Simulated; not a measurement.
# Reactions and rearrangements of defects in Al (fcc): r2SCAN from PBE

Each row is products less reactants as written, or the first named less the second. Where a reaction makes a vacancy, the Al atom taken out goes to bulk fcc Al. Values in eV. V_X is an empty X site, X_Y an X atom on a Y site, X_i an atom off the sites. For a vacancy, "amid 12 Al" counts the site's neighbours in perfect Al; in the pairs 2.8 to 3.0 Å apart, one of these 12 is the solute. Rows that turn metallic or change their spin order or moment between the two levels are left out.

All numbers come from an electronic-structure code, plane waves with PAW, its PAW set soft_1, cutoff 420 eV, 500 eV for r2SCAN. The structures are at rest with PBE, within the held lattices; other levels are single points on them. Neutral cells; Fermi-Dirac smearing of at most 0.10 eV in the solids, energies taken to zero width. The lattices are those relaxed with PBE, so at other levels the solids can be strained, which adds to the spread. A dispersion term (D3(BJ), or D4 for r2SCAN) was computed beside these levels and is taken off wherever the name lacks it. Space groups of crystals are read within 0.01 Å. Nuclei at rest; no vibrational terms. Spin-orbit coupling is left out. No correction for cell size.
- A cell is symmetric and got no random move, so less symmetric positions weren't tried (all rows).
- A relaxation starts from a structure prepared with the learned potential CHGNet (all rows).
- A relaxation runs on a coarser mesh than the energies (all rows).

| system | spin state with PBE | PBE | r2SCAN |
|---|---|---|---|
| 1. Al:Pd_Al + V_Al (V_Al amid 12 Al; 2.9 Å apart) less Al:Pd_Al + V_Al (V_Al amid 12 Al; 3.9 Å apart), 64 sites | solids without spin | -0.03 | ? |
| 2. [Pd_Al] → [Pd_Al + V_Al; V_Al amid 12 Al; 2.9 Å apart], 64 sites | solids without spin | 0.62 | 0.80 |
| 3. [Ru_Al] → [Ru_Al + V_Al; V_Al amid 12 Al; 3.0 Å apart], 64 sites | solids without spin | 0.72 | 0.92 |
| 4. [Zn_Al] → [V_Al + Zn_Al; V_Al amid 12 Al; 2.8 Å apart], 64 sites | solids without spin | 0.64 | 0.81 |
| 5. Al:H_i (H_i amid 6 Al) less Al:H_i (H_i amid 4 Al), 108 sites | solids without spin | 0.11 | 0.13 |
| 6. Al:Ti_Al + V_Al (V_Al amid 12 Al; 2.9 Å apart) less Al:Ti_Al + V_Al (V_Al amid 12 Al; 4.0 Å apart), 64 sites | solids without spin | 0.33 | 0.36 |
| 7. [Zr_Al] → [V_Al + Zr_Al; V_Al amid 12 Al; 2.8 Å apart], 64 sites | solids without spin | 0.88 | 1.03 |
| 8. Al:Os_Al + V_Al (V_Al amid 12 Al; 4.0 Å apart) less Al:Os_Al + V_Al (V_Al amid 12 Al; 3.0 Å apart), 64 sites | solids without spin | -0.09 | -0.11 |

Problem. What does a linear fit of the r2SCAN value to the PBE value predict for the withheld row, and how well does it hold? Take the line through the origin.

Solution. With x = the PBE value and y = the r2SCAN value, the seven complete rows give Σx = 3.21, Σy = 3.94, Σx² = 2.2159, Σxy = 2.7262. A row's sign hangs on the direction in which it is written, so the line goes through the origin, with slope b = Σxy/Σx² = 1.230. The fitted rows themselves scatter about the line by 0.03 eV (root mean square; median size 0.03), most for row 7 (-0.05). For row 1, x = -0.03 gives y = (1.230) × (-0.03) = -0.04 eV. The run itself gives -0.03 eV, so the line misses by 0.01 eV.
